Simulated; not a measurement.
Structure of liquid or glassy (it is in mid-quench) IGZO (In10Ga10Zn5O35) (periodic cell): The frame is taken from the quench, at a set temperature of 1667 K (mean kinetic temperature of the ramp that ends there 1916 K), run with the CHGNet potential and a short-range wall. O atoms were pushed apart under 1.9 Å during the dynamics, to hinder bonds among them. The volume is set by the preparation, not predicted. It is a model cell: composition and starting density were chosen by hand, and all elements were melted together. The stretch lasted under a few ps.

```
CELL_PARAMETERS angstrom
      9.06835     0.00000     0.00000
      0.00000     9.06835     0.00000
      0.00000     0.00000     9.06835
ATOMIC_POSITIONS crystal
  In 0.79678 0.44189 0.58681
  In 0.20402 0.92346 0.32442
  In 0.06537 0.19404 0.56114
  In 0.50702 0.26502 0.92844
  In 0.58833 0.05732 0.51701
  In 0.70208 0.39881 0.26864
  In 0.39847 0.37484 0.62403
  In 0.10571 0.51476 0.47224
  In 0.37854 0.89319 0.02925
  In 0.84194 0.17875 0.84628
  Ga 0.19115 0.19588 0.89921
  Ga 0.72317 0.03749 0.13937
  Ga 0.92613 0.73999 0.64070
  Ga 0.03050 0.63553 0.20217
  Ga 0.00462 0.27849 0.20767
  Ga 0.33128 0.25266 0.26457
  Ga 0.48080 0.62594 0.80746
  Ga 0.38072 0.53298 0.25563
  Ga 0.27163 0.91351 0.65086
  Ga 0.03227 0.88398 0.99472
  Zn 0.57317 0.74949 0.46857
  Zn 0.65748 0.72765 0.16446
  Zn 0.65278 0.88131 0.81278
  Zn 0.15058 0.51291 0.85560
  Zn 0.78183 0.52173 0.92166
  O  0.11967 0.67255 0.00701
  O  0.08303 0.95197 0.55848
  O  0.80948 0.20647 0.19731
  O  0.19786 0.64579 0.63387
  O  0.01806 0.23506 0.00023
  O  0.18298 0.94961 0.13045
  O  0.12909 0.69833 0.34601
  O  0.48732 0.35056 0.16888
  O  0.95082 0.54398 0.73496
  O  0.69045 0.36872 0.81890
  O  0.87884 0.92722 0.12830
  O  0.15988 0.30526 0.72852
  O  0.61919 0.67676 0.92386
  O  0.80900 0.52134 0.11906
  O  0.42089 0.87718 0.51330
  O  0.88019 0.62761 0.47937
  O  0.30850 0.22933 0.05066
  O  0.94224 0.85054 0.80793
  O  0.13086 0.15330 0.31666
  O  0.39331 0.06366 0.32421
  O  0.41089 0.68308 0.13926
  O  0.41059 0.84165 0.80593
  O  0.56876 0.57778 0.62293
  O  0.57236 0.92758 0.16465
  O  0.33839 0.40848 0.39829
  O  0.36519 0.46616 0.84628
  O  0.44224 0.18072 0.70002
  O  0.65546 0.07471 0.93425
  O  0.59616 0.59037 0.32189
  O  0.84685 0.17387 0.63604
  O  0.09370 0.44109 0.24671
  O  0.69855 0.84446 0.60552
  O  0.94763 0.33743 0.44358
  O  0.62608 0.27389 0.45352
  O  0.19075 0.98583 0.85461
```

Method: PBE, scalar-relativistic without spin-orbit coupling (plane waves to 420 eV, PAW). Sampling: the zone centre alone; Fermi-Dirac width 0.1 eV; no spin polarisation.

Task: What static pressure (without the ions' kinetic part) does the frame have on this sampling and cutoff?

Result: 9.80 GPa

Task: Predict the force on each atom.

Result: 
```tsv
atom	Fx	Fy	Fz
In1	-2.73	-1.51	1.27
In2	0.47	-0.47	8.26
In3	-0.55	-3.84	-1.08
In4	-0.22	0.67	0.36
In5	-0.54	0.90	0.24
In6	-1.32	-1.90	0.91
In7	0.99	2.58	-1.25
In8	-0.25	0.07	1.86
In9	-0.29	-0.52	-0.07
In10	0.67	0.43	2.15
Ga11	-1.11	-2.22	-0.61
Ga12	0.75	2.17	-0.84
Ga13	0.44	1.16	0.87
Ga14	-2.08	-1.96	-5.67
Ga15	-1.43	-3.58	-0.56
Ga16	-0.30	-4.14	-0.56
Ga17	-1.88	0.79	-2.39
Ga18	2.53	1.97	-1.84
Ga19	-0.77	-1.43	2.08
Ga20	0.66	-0.75	-1.46
Zn21	0.31	-2.85	0.17
Zn22	-0.54	-0.88	-0.97
Zn23	0.23	-0.50	0.08
Zn24	-0.85	1.50	-0.97
Zn25	0.75	1.13	-1.35
O26	-1.46	0.26	1.22
O27	1.82	0.10	-0.85
O28	-0.37	0.81	0.29
O29	0.48	0.01	0.70
O30	-1.22	0.15	-0.99
O31	-0.92	-0.09	-6.95
O32	2.44	3.29	1.19
O33	2.01	1.77	-0.14
O34	-0.91	-0.63	1.89
O35	-0.11	-0.94	0.16
O36	2.29	-2.77	-0.53
O37	0.65	0.72	0.15
O38	3.65	1.82	2.26
O39	2.20	2.17	1.11
O40	-1.56	0.75	0.13
O41	0.02	0.76	-1.34
O42	0.22	-0.97	-0.86
O43	-1.64	0.58	0.72
O44	-0.01	1.47	0.67
O45	1.00	1.41	0.43
O46	-0.79	0.97	-0.80
O47	1.20	-1.35	-0.07
O48	-1.01	-1.44	0.27
O49	-1.77	-2.07	0.85
O50	-1.56	-0.15	2.61
O51	0.15	-0.38	0.36
O52	0.68	-2.64	0.77
O53	0.01	-0.32	-0.12
O54	-0.64	1.48	0.91
O55	-0.27	-0.47	-1.07
O56	1.92	2.87	-1.55
O57	1.29	1.92	0.28
O58	-0.53	1.69	-0.81
O59	-0.11	0.76	0.72
O60	-0.10	1.66	-0.23
```
(forces in eV/Å)
